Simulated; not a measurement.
Consider the following.

```xyz
7
Lattice="6.1847 0.0000 0.0000 0.0000 6.1847 0.0000 3.0923 -3.0923 6.2512" Properties=species:S:1:pos:R:3 pbc="T T T"
In     3.0923     0.0000     3.1256
Hg     0.0000     0.0000     0.0000
Te     1.3619     4.4367     1.7466
Te     7.5291     1.7304     4.5046
Te     4.8228     1.7479     1.7466
Te     4.8403    -1.7304     4.5046
In     3.0923     3.0923     0.0000
```

No spin polarisation.

All numbers come from PBEsol (plane waves to 420 eV, PAW, scalar-relativistic without spin-orbit coupling). k-mesh 8×8×8 (Γ-centred); smearing 0.05 eV (Fermi–Dirac).

**Question.** What is the computed electron mass?

**Answer.** 0.095 mₑ out of plane, 0.046 mₑ in plane (at Γ).

**Question.** What gap character does the calculation give?

**Answer.** Direct at Γ.

**Question.** Predict the band gap.

**Answer.** 0.48 eV.

Spin-orbit coupling, missing from the scalar runs, can matter with Hg and Te. The cells carry an imposed strain or load. Masses are band curvatures over ±0.01 Å⁻¹ around the edge. No phonon test of stability was made. The cell was made from In2HgTe4 (space group I-4, No. 82) by this change: biaxial strain −0.75 %, plane normal [001], relaxed out of plane.

The program is a first-principles code.
